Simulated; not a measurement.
Start of a relaxation of rock-salt CaO (1 1 1) on silicon (1 1 1) (film strained to the substrate, faces as cut), prepared with a machine-learned potential:

```xyz
62
Lattice="6.6994 0.0000 -0.0680 -3.3497 5.8018 -0.0237 -2.8078 1.4822 28.2696" Properties=species:S:1:pos:R:3 pbc="T T T"
Si    -1.4621     1.8070     1.1374
Si     3.0666     3.0886     1.0777
Si    -1.4483     4.2973     1.0913
Si    -1.0441     1.2374     3.4162
Si     2.3960     3.1278     3.3643
Si    -1.0400     5.0021     3.3558
Si    -2.1129     3.1401     4.3276
Si     1.2279     5.0690     4.0924
Si     1.2325     1.1964     4.1193
Si    -2.0608     3.2026     6.6500
Si     1.2840     5.1313     6.5013
Si     1.2837     1.2623     6.5335
Si    -3.1785     5.1552     7.3718
Si     3.5209     1.2690     7.3354
Si     0.1970     3.2095     7.3533
Si    -3.1370     5.1998     9.7447
Si     3.5627     1.3365     9.7094
Si     0.2362     3.2604     9.7217
Si    -0.8899     1.3468    10.5364
Si     2.4666     3.2822    10.5386
Si    -0.8827     5.2037    10.4782
Si    -0.8562     1.4175    12.8971
Si     2.5146     3.3465    12.9484
Si    -0.8184     5.2573    12.8267
Si    -1.9358     3.3592    13.7328
Si     1.3932     5.3571    13.7016
Si     1.3836     1.3740    13.6417
Si    -1.9579     2.8654    16.2231
Si     0.8701     6.3736    15.7916
Si     1.8184     0.6767    15.8298
Ca     3.2200     1.3587    18.6306
Ca    -0.2837     1.3049    18.5777
Ca     1.4507     3.9741    18.1634
Ca    -1.8501     4.3582    18.7051
Ca    -0.1400     3.3430    21.4051
Ca     3.1758     3.3505    21.3743
Ca    -1.8364     6.2508    21.4119
Ca     1.5223     6.2136    21.3677
Ca    -3.4479     5.3268    24.2968
Ca    -0.1462     5.3200    24.2644
Ca    -1.7977     2.4139    24.3077
Ca     1.5646     2.3872    24.2748
Ca     0.0071     7.1451    27.2348
Ca    -3.3478     7.4400    27.2100
Ca     1.5915     4.3834    26.8270
Ca    -1.9225     4.3903    27.2888
O      1.4317     5.9771    17.3514
O     -1.8810     6.2904    17.4184
O      3.4629     3.2895    17.1811
O     -0.5882     3.1491    17.1794
O      1.4924     2.3514    19.9886
O     -1.8432     2.3551    20.1359
O     -0.1622     5.2507    20.0588
O     -3.5280     5.2461    20.0819
O     -1.8151     4.3437    22.8704
O      1.5394     4.3211    22.8715
O     -0.1199     1.4185    22.8866
O      3.1934     1.4193    22.8479
O     -5.0929     6.3483    25.7258
O     -1.7706     6.2999    25.8159
O     -3.4243     3.3519    25.7422
O     -0.1540     3.4050    25.7041
```

These are PBE (plane waves to 420 eV, PAW) values and carry that method's errors. No spin–orbit coupling; the runs are not spin-polarised. Its k-point mesh 4×4×1, Fermi–Dirac width 0.05 eV.

Held fixed: cell quantities a, b, gamma; free forces relaxed under 0.04 eV/Å.

Question: What does it relax into, and how much energy is released?

Answer: The energy falls by 1.003 eV, and the end has space group P1.

```xyz
62
Lattice="6.6986 -0.0009 -0.1230 -3.3503 5.8012 -0.0639 -3.0426 1.1494 27.9593" Properties=species:S:1:pos:R:3 pbc="T T T"
Si    -1.5235     1.7699     1.0963
Si     3.0492     3.0923     0.9877
Si    -1.4421     4.2717     1.0401
Si    -1.0946     1.2310     3.3601
Si     2.3917     3.1054     3.2619
Si    -1.0765     4.9505     3.2771
Si    -2.1387     3.1182     4.3117
Si     1.2016     5.0465     3.9505
Si     1.2017     1.1740     4.0003
Si    -2.0940     3.1683     6.6260
Si     1.2446     5.1010     6.3453
Si     1.2462     1.2232     6.4090
Si    -3.2220     5.1361     7.2671
Si     3.4759     1.2308     7.2293
Si     0.1858     3.1772     7.2408
Si    -3.1889     5.1730     9.6385
Si     3.5243     1.2956     9.5983
Si     0.2220     3.2257     9.6068
Si    -0.9182     1.3366    10.4504
Si     2.4463     3.2456    10.4229
Si    -0.9279     5.1621    10.3274
Si    -0.8831     1.4108    12.8070
Si     2.5048     3.2510    12.8291
Si    -0.8491     5.2304    12.6697
Si    -1.9544     3.3957    13.7314
Si     1.4091     5.2551    13.4124
Si     1.3337     1.3231    13.6232
Si    -2.1872     2.5521    15.9377
Si     0.6765     6.0382    15.4849
Si     1.6579    -0.0411    15.5339
Ca     2.9861     1.0081    18.3732
Ca    -0.5015     0.9368    18.3662
Ca     1.2153     3.5520    17.7021
Ca    -2.0865     4.0393    18.4667
Ca    -0.3515     3.0555    21.0946
Ca     2.9606     3.0637    21.0468
Ca    -2.0476     5.9737    21.1183
Ca     1.3068     5.9169    21.0259
Ca    -3.6570     5.0679    23.9540
Ca    -0.3397     5.0476    23.8894
Ca    -1.9919     2.1526    24.0014
Ca     1.3672     2.1337    23.9325
Ca    -0.1717     6.8925    26.7859
Ca    -3.5225     7.2092    26.8446
Ca     1.4042     4.1424    26.4733
Ca    -2.1201     4.1471    26.8854
O      1.1993     5.6142    17.0560
O     -2.1109     5.9971    17.1054
O      3.2435     2.9417    16.8789
O     -0.8409     2.7777    16.9525
O      1.2735     2.0613    19.6744
O     -2.0716     2.0462    19.8706
O     -0.4254     4.9737    19.7837
O     -3.7077     4.9643    19.8432
O     -2.0209     4.0720    22.6101
O      1.3325     4.0454    22.5708
O     -0.3235     1.1525    22.6440
O      2.9895     1.1489    22.5832
O     -5.2918     6.0853    25.4076
O     -1.9629     6.0534    25.5385
O     -3.6209     3.1120    25.4462
O     -0.3355     3.1541    25.3855
```
